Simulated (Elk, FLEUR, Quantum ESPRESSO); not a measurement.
## One structure in several programs: GdAlO3 (Pm-3m, 5 atoms in the cell)

Self-consistent single point.

```yaml
crystal:
  lattice:
    - [3.75699, 0.00000, 0.00000]
    - [0.00000, 3.75699, 0.00000]
    - [0.00000, 0.00000, 3.75699]
  atoms:
    - { symbol: Gd, position: [0.00000, 0.00000, 0.00000], spin: 7.0 }
    - { symbol: Al, position: [0.50000, 0.50000, 0.50000] }
    - { symbol: O, position: [0.00000, 0.50000, 0.50000] }
    - { symbol: O, position: [0.50000, 0.00000, 0.50000] }
    - { symbol: O, position: [0.50000, 0.50000, 0.00000] }
```
(The spins are starting values, not results.)

All programs got the same cell, k-point mesh and kind of occupations, and the same starting moments (in Elk's words: spinpol = true; swidth = 0.000367493 Ha); potentials, basis and cutoffs are each program's usual ones.

| code | model | size of the net moment (μB/atom) | cutoff |
|---|---|---|---|
| Elk | PBEsol, all-electron FP-LAPW, Elk's shipped species files, APW+lo basis with extra local orbitals | 1.40 | rgkmax 8 |
| FLEUR | PBEsol, all-electron FLAPW (FLEUR), scalar-relativistic valence | 1.40 | Kmax 4.5 1/bohr |
| Quantum ESPRESSO | PBEsol, SSSP 1.1.2 efficiency (PBE) pseudopotentials | 1.40 | 55 Ry |

The spread over the programs that give each value: size of the net moment within 0.00 μB/atom.

The starting cell comes from a database of computed structures (which also holds hypothetical and non-ambient phases and stackings), without a prior relaxation at this level. Its lattice was rescaled by a random factor within 2.5 % of one. On Elk's run: Spin-orbit coupling is off. With one magnetic atom in the cell only a parallel order is possible. With U or open f shells several self-consistent states can exist. The f electrons are in the valence without U or exact exchange, which can misplace them near the Fermi level. Spin-orbit terms, which matter for f shells, are left out. Values depend on the basis (sphere radii, cutoffs, local orbitals), which need not be converged.

Problem. Why do the programs agree on the net moment, and what cannot be compared?

Solution. Gd³⁺ has a half-filled 4f shell with seven parallel spins, and all three runs end in a gapped state. The total moment is then a whole number, 7 μB per cell of 5 atoms, whatever the potentials and basis. The agreement shows that the programs found the same spin state, not that their other results agree. The zero of total energies and Fermi levels follows the potentials and each program's conventions, so they are not compared here. Elk and FLEUR treat all electrons, but the usual bases taken here (sphere radii, linearisation, local orbitals, empty states) were not tested for convergence, so the values are no reference for the others. Site moments depend on each program's spheres or projections; the total moment of the cell does not.

This mesh misses zone-boundary points where a band edge of such crystals can lie, so no gaps are given.

Left out of this page: unnamed code (with a known weakness of the program).
